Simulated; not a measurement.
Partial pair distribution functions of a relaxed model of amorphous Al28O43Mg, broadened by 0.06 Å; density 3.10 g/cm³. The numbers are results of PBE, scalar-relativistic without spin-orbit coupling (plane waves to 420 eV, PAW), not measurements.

Preparation: random packing, a CHGNet melt and quench, and a DFT relaxation. O atoms were pushed apart under 1.9 Å during the dynamics, to hinder bonds among them. The hot cell started wider than the set density and was brought back towards it in steps. It is the lowest in DFT energy of 2 quenches. It is a model cell: composition and starting density were chosen by hand, and all elements were melted together. No dispersion term was used. Its density started from a set value of 3.10 and ended at 3.10 g/cm³. The simulated quench (nominally 280 K/ps over its main leg) is rapid and tends to freeze in more defects than a deposited or slowly cooled glass has. One small periodic cell is one sample of the glass; other quenches scatter about these values. The volume was held where the preparation left it, at a PBE pressure of 0.3 GPa. Stress components on the final sampling reach 2.8 GPa. Cycles of charging lowered its energy after that relaxation.

| r (Å) | g Al-O | g O-Mg | g Al-Al | g O-O |
|---|---|---|---|---|
| 1.50 | 0.00 | 0.00 | 0.00 | 0.00 |
| 1.60 | 0.22 | 0.00 | 0.00 | 0.00 |
| 1.70 | 3.59 | 0.00 | 0.00 | 0.00 |
| 1.80 | 8.11 | 0.03 | 0.00 | 0.00 |
| 1.90 | 4.84 | 1.40 | 0.00 | 0.00 |
| 2.00 | 1.93 | 5.05 | 0.00 | 0.00 |
| 2.10 | 0.59 | 3.74 | 0.00 | 0.00 |
| 2.20 | 0.21 | 2.93 | 0.00 | 0.00 |
| 2.30 | 0.08 | 0.43 | 0.00 | 0.08 |
| 2.40 | 0.01 | 0.01 | 0.01 | 0.50 |
| 2.50 | 0.01 | 0.00 | 0.14 | 1.28 |
| 2.60 | 0.05 | 0.15 | 0.55 | 2.00 |
| 2.70 | 0.11 | 1.26 | 1.10 | 2.78 |
| 2.80 | 0.35 | 1.50 | 1.40 | 2.93 |
| 2.90 | 0.34 | 0.94 | 1.45 | 2.54 |
| 3.00 | 0.36 | 1.03 | 1.79 | 2.25 |
| 3.10 | 0.73 | 0.89 | 2.18 | 1.87 |
| 3.20 | 0.86 | 1.65 | 2.73 | 1.08 |
| 3.30 | 0.72 | 0.72 | 3.16 | 0.62 |
| 3.40 | 0.89 | 0.03 | 2.53 | 0.45 |
| 3.50 | 1.15 | 0.04 | 0.97 | 0.49 |
| 3.60 | 1.26 | 0.55 | 0.48 | 0.66 |
| 3.70 | 1.42 | 0.48 | 0.42 | 0.56 |
| 3.80 | 1.25 | 0.15 | 0.27 | 0.56 |
| 3.90 | 1.19 | 0.84 | 0.45 | 0.60 |
| 4.00 | 1.09 | 1.44 | 0.89 | 0.72 |
| 4.10 | 1.23 | 1.16 | 0.97 | 0.69 |
| 4.20 | 1.60 | 1.57 | 0.76 | 0.53 |
| 4.30 | 1.61 | 1.20 | 0.53 | 0.60 |
| 4.40 | 1.46 | 1.37 | 0.68 | 0.85 |
| 4.50 | 1.35 | 2.14 | 0.83 | 0.88 |
| 4.60 | 1.23 | 1.67 | 0.66 | 0.88 |

Within 2.38 Å each Al has 4.57 O neighbours on average.
